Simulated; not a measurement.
Phonon-limited resistivity of PtSb (P6_3/mmc) against temperature in μΩ·cm, PBEsol, DFPT electron-phonon coupling, linearised Boltzmann equation, harmonic crystal at a fixed cell. x, y and z are the axes of this cell:
```
PtSb
1.0
    4.16725     0.00000     0.00000
   -2.08362     3.60894     0.00000
    0.00000     0.00000     5.47535
Sb Pt
2 2
Direct
  0.66667   0.33333   0.75000
  0.33333   0.66667   0.25000
  0.00000   0.00000   0.50000
  0.00000   0.00000   0.00000
```

```csv
T,"ρ (x, y)",ρ (z)
50 K,1.73,2.2
77 K,3.3,4.2
100 K,(withheld),5.9
150 K,7.5,9.5
200 K,10.3,12.9
250 K,13.0,16.3
273 K,14.2,17.9
300 K,15.7,(withheld)
350 K,18.4,23
400 K,21,(withheld)
500 K,26,33
600 K,32,39
```

Complete the blanks.


- 100 K, ρ (x, y): 4.7
- 300 K, ρ (z): 19.7
- 400 K, ρ (z): 26

A metal at this level (no band gap). Only scattering by harmonic phonons is included (no impurities, grain boundaries, electron-electron scattering or thermal expansion). Spin-orbit coupling is left out, which matters with elements this heavy. The squared frequency of the phonon mode least converged on the k mesh is uncertain by 35 %. Halving the electron mesh (24x24x16) moves the resistivity by up to 11 %. Smearing 0.20 eV; phonons on a 4x4x3 q mesh, which this run doesn't test and which matters most at low temperature.

Formula and space group known from diffraction (Crystallography Open Database), not checked to be the room-temperature form: PtSb (P6_3/mmc).
